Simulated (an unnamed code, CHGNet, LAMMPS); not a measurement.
## CsCl-type CsCl, bulk modulus

Reference value: 18.2 GPa (measured, room temperature, no zero-point or thermal correction; as tabulated in Solovyeva et al. (2016), arXiv:1605.08080).

| level (code) | value (GPa) | cell (Å³/atom) | difference (%) |
|---|---|---|---|
| ionic model joung2008 (rigid ions, set for SPC/E water, LAMMPS) | 27.4 | 29.91 | +51 |
| CHGNet-r²SCAN | 20.2 | 35.56 | +11.0 |
| LDA (unnamed code) | 24.8 | 31.27 | +36 |
| PBE (unnamed code) | 14.4 | 37.20 | -21 |
| PBEsol (unnamed code) | 18.5 | 33.67 | +1.6 |
| PBEsol+SOC (unnamed code) | 18.5 | 33.66 | +1.6 |
| r²SCAN+SOC (unnamed code) | 18.3 | 35.48 | +0.5 |
| B3LYP (VWN-RPA form) (unnamed code) | 13.8 | 38.64 | -24 |
| Hartree–Fock (unnamed code) | 12.3 | 41.60 | -32 |

The reference is not for a static lattice or low temperature, so close values are not ranked against it. Off by more than 20 %, or 28 % on the side where a correction would as a rule narrow the miss (bounds picked here): ionic model joung2008 (+51 %), LDA (+36 %), Hartree–Fock (-32 %), B3LYP (VWN-RPA form) (-24 %), PBE (-21 %).

The measured value isn't corrected to a static lattice, so vibrations enter the comparison. A static lattice is as a rule stiffer than a warm one, by over a tenth in soft solids.  B3LYP (VWN-RPA form), Hartree–Fock: the cell is over a tenth larger than the published one, though the phase is the same: both levels lack the dispersion attraction between these large, polarisable ions. Each level is taken at its own relaxed cell. Cutoffs and k meshes differ between the levels. The unnamed code's density-functional and Hartree–Fock values are scalar-relativistic unless marked +SOC, with PAW data made under PBE.

Empirical potentials (ionic model joung2008) are fitted to chosen data: where that held the value shown, agreement is built in, and what lay outside the fit can be far off. Machine-learned potentials (CHGNet-r²SCAN) are trained on DFT data: a solid inside that data is no test of them.

Differences are worked out from the printed values.

The unnamed code is a first-principles code.
